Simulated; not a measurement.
Pressure series in GaN

Base system: GaN in the wurtzite structure (space group P6_3mc, No. 186; a = 3.219 Å, c = 5.244 Å).

Cell and atoms are relaxed at each pressure.

All numbers come from PBE (plane waves to 420 eV, PAW, spin-orbit coupling left out), earlier PAW set.

| pressure (GPa) | band gap (eV) |
|---|---|
| -2 | 1.63 |
| -1 | ? |
| 0 | 1.71 |
| 3 | 1.82 |
| 7 | 1.96 |
| 15 | 2.20 |

Task: Fit E_g = E₀ + αP + βP² to the rows shown and predict the withheld row.

Result: Least squares on the printed values gives E₀ = 1.71 eV, α = 38.5 meV/GPa, β = -0.38 meV/GPa² (largest residual 0.00 eV); this predicts 1.67 eV, and the run gives 1.67 eV, in agreement.

Load acts through the strain it causes; cell and atoms are relaxed under it. No phonon test of stability was made. Under high pressure GaN turns to the denser rocksalt structure, which was not computed; that transition lies well above the pressures in this series.

The program is a quantum-chemistry and plane-wave code.
